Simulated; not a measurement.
## Mn3ZnN, response to strain

Base system: Mn3ZnN in the anti-perovskite structure (space group Pm-3m, No. 221; a = 3.726 Å; ferromagnetic). Axes: x, y, z lie along the cube axes.

Strains are applied to the cell and any free atomic positions relax; under biaxial strain the out-of-plane vector relaxes too.

Computed with an electronic-structure code, PBEsol, PAW, cutoff 420 eV, spin-orbit coupling left out.

Notes on the quantities. pressure: mean of the normal stresses, compression positive; energy relative to the base: free energy F.

```csv
case,volume per atom,pressure,energy relative to the base
base,10.35 Å³,0.0 GPa,0 meV/atom
"biaxial strain −1.49 %, plane normal [001], relaxed out of plane",10.12 Å³,6.0 GPa,+8.3 meV/atom
uniaxial strain ε_yy = +0.98 %,10.45 Å³,-2.2 GPa,+1.4 meV/atom
uniaxial strain ε_zz = +3.21 %,10.68 Å³,-6.5 GPa,(withheld)
tensor shear ε_yz = −2.87 %,10.34 Å³,0.6 GPa,(withheld)
```

What belongs in the blanks?


- uniaxial strain ε_zz = +3.21 %, energy relative to the base: +14 meV/atom
- tensor shear ε_yz = −2.87 %, energy relative to the base: +13 meV/atom

The real material orders as a noncollinear antiferromagnet. These values belong to a ferromagnetic state with low moments (about 1.1 μB per Mn), and the lattice constant and stiffness of the real order can differ. Without a gap, meshes like the base's 13×13×13 leave anisotropic stresses uncertain by several tenths of a GPa, and small strain energies with them. Stability against distortions was not tested.
